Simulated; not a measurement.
## Band edges of zincblende GaP (F-43m) under biaxial stress in the (111) plane

Cell and atoms are relaxed with PBEsol to each stress (compression positive); bands and masses by PBE with spin-orbit coupling, rigid bands (plane waves, PAW). Strains are changes of length against the unloaded cell.

```xyz
2
Lattice="0.0000 2.7192 2.7192 2.7192 0.0000 2.7192 2.7192 2.7192 0.0000" Properties=species:S:1:pos:R:3 pbc="T T T"
Ga     0.0000     0.0000     0.0000
P      1.3596     1.3596     1.3596
```

```csv
stress (GPa),strain [111] (%),strain [1−10] (%),gap (eV),mean mₑ*
-5.60,-1.38,3.24,0.930,0.194
-2.80,-0.67,1.51,1.305,0.20
-1.40,-0.33,0.73,1.491,0.28
0,0,0,1.555,0.35
1.40,0.32,-0.69,1.502,0.35
2.80,0.64,-1.35,1.436,0.36
4.20,0.95,-1.99,1.358,0.36
```

[111] is the normal of the loaded plane; [11−2] strains as [1−10]. Masses are conductivity masses at 300 K in electron masses, harmonic means over x, y and z.

Question: From the two loads next to zero, find the biaxial modulus and the ratio of out-of-plane to in-plane strain.

Answer: Between -1.40 and 1.40 GPa the strain along [1−10] changes by -1.42 % and that along [111] by 0.65 %. The modulus is 2.80/0.0142 = 197 GPa and the ratio of the strains -0.46 (PBEsol, atoms relaxed).

Question: Is the response still linear at the largest tension?

Answer: The modulus predicts 2.84 % at -5.60 GPa; the table has 3.24 %, so the crystal is softer there.

Question: How fast does the gap move, on average, between zero load and the nearest load on either side?

Answer: Under tension, (1.491 − 1.555) eV over -1.40 GPa = 46 meV/GPa, or about -8.8 eV per unit strain; under compression, (1.502 − 1.555) eV over 1.40 GPa = -38 meV/GPa, or about 7.7 eV per unit strain. The two slopes part by 84 meV/GPa; gaps are resolved to about 0.01 eV, which allows 14 meV/GPa, so they differ, even in sign: the gap has a turning point near zero load. The figure for tension is a mean over a change of valley, not the slope at zero load or one valley's deformation potential: by -1.40 GPa a conduction valley with a lower density of states has dropped below the one that is lowest without load.

Masses are those of dilute carriers in rigid bands with one relaxation time, without polarons. Third decimals of gaps are kept for the arithmetic. Every relaxation keeps the zincblende phase (space group R3m under this load), so a transition, a distortion that breaks the symmetry or fracture can't show.
